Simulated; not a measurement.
Start from MoS$_{2}$ in the 2H-MoS2 type structure (space group P6_3/mmc, No. 194; a = 3.149 Å, c = 12.090 Å; layered, stacked along the Cartesian z axis).

The other end (x = 1) is MoSe2 (space group P6_3/mmc, No. 194; layered, stacked along the Cartesian z axis): 19.74 Å³/atom, gap 0.75 eV.

All numbers come from PBE-D3(BJ), no spin-orbit coupling.

Base values:

* **Band gap**: 0.78 eV
* **Valence-band top at Γ**: 0.00, -1.11, -1.28 eV

It is then changed as follows: Se replaces 62.5 % of the S, ordered in a cell of 12 atoms (starting symmetry P3m1) and fully relaxed.

Tabulated Pauling electronegativity and covalent radius: S 2.58, 1.05 Å; Se 2.55, 1.20 Å.

Starting cell:

```xyz
12
Lattice="-1.6195 -2.8051 0.0000 -1.6195 2.8051 0.0000 0.0000 0.0000 -24.8689" Properties=species:S:1:pos:R:3 pbc="T T T"
Mo    -1.6195    -0.9350   -21.7603
Mo    -1.6195    -0.9350    -9.3259
Mo    -1.6195     0.9350   -15.5431
Mo    -1.6195     0.9350    -3.1086
S     -1.6195    -0.9350   -17.1535
Se    -1.6195    -0.9350    -4.7190
Se    -1.6195     0.9350   -23.3707
Se    -1.6195     0.9350   -10.9362
S     -1.6195     0.9350   -20.1499
Se    -1.6195     0.9350    -7.7155
S     -1.6195    -0.9350   -13.9327
Se    -1.6195    -0.9350    -1.4982
```

How does this affect the band gap?

The band gap drops by 0.17 eV (0.78 eV → 0.61 eV).

How does this affect the valence-band top at Γ?

The valence-band top at Γ (three highest levels, from the VBM) goes from 0.00, -1.11, -1.28 eV to 0.00, -0.26, -0.38 eV. These levels can't be compared one to one: the 12-atom cell holds four layers along z instead of two, so levels from the A point of the original cell fold onto Γ and fill in below the top, even without any chemical change.

Each cell is one ordered arrangement of few atoms, which overstates ordering effects compared with a random alloy. Stability against distortions was not tested.
